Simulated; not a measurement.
Functionals compared on H on the 1x1 (111) surface of fcc Pd, one in a 2x2 cell, started at the site 'hollow Pd-Pd-Pd over Pd at depth 2.3 Å', in the program (plane waves, PAW). The structure was relaxed with PBE; the other rows are single points on it, each with its references at the same level. Cutoff 420 eV (500 eV for r2SCAN).

Slab: 17 atoms, 6.8 Å thick at the start under the adsorbate (thin: gaps and levels are the slab's own); k 6x6x1, smearing 0.1 eV, dipole-corrected; 8 atoms held, the rest relaxed; symmetry of the start imposed; no spin, no spin-orbit, no U, no dispersion correction. At the end it is bonded to 3 Pd. In PBE this state lies 0.05 eV over the lowest of the starts that converged ('hollow Pd-Pd-Pd over Pd at depth 4.5 Å'). These notes are the PBE run's. Adsorption energies are against ½ H2(g). A negative adsorption energy means that the adsorbate is more stable on the surface than in its reference.

```tsv
functional	adsorption energy (eV)	work function of the top face (eV)	change of the work function (eV)	rough cost of the single point
PBE	-0.57	5.33	0.09	–
RPBE	-0.40	5.15	0.11	roughly 70 core-seconds
r2SCAN	-0.64	5.36	0.13	around 4 core-minutes (rough)
```

The program is a quantum-chemistry and plane-wave code.
